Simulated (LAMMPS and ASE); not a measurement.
Interatomic potentials scored against PBE on 6 thermal frames of a melt or glass made from ZrB2 (alb2), 108 atoms, from CHGNet MD at 3780 K and 0 GPa (started from the melt; by its diffusion the run was liquid).

Reference: DFT, PBE, plane waves, the unnamed code's default PAW set, run with the unnamed code at one k-point, whose own sampling error enters the misses (most for metals); rms force 1.77 eV/Å, static pressure 1.3 GPa, which carries the basis error of a finite cutoff. Potentials ran in LAMMPS and ASE. The frames were drawn by MD with CHGNet 0.3.0, so they lie where that potential goes, which can favour it. The MPtrj networks were trained on PBE and PBE+U, and their training set holds relaxations of crystals, many of these compositions among them. Potentials trained on another functional, or fitted to measurement, also carry the gap between that and the reference.

- CHGNet 0.3.0: CHGNet 0.3.0, trained on MPtrj (PBE and PBE+U)
- SevenNet-l3i5: SevenNet-l3i5, trained on MPtrj
- SevenNet-0: SevenNet-0, trained on MPtrj
- CHGNet r2SCAN: CHGNet transfer-learned on r2SCAN data

```
potential      force RMSE (eV/Å)  RMSE over rms force  force correlation  relative energy RMSE (meV/atom)  static pressure miss (GPa)
-------------  -----------------  -------------------  -----------------  -------------------------------  --------------------------
SevenNet-l3i5               0.45                 0.25               0.97                              6.8                        -2.8
CHGNet 0.3.0                0.59                 0.33               0.96                              8.1                        -4.5
SevenNet-0                  0.60                 0.34               0.95                               11                        -4.2
CHGNet r2SCAN               0.62                 0.35               0.94                               14                        -8.8
```
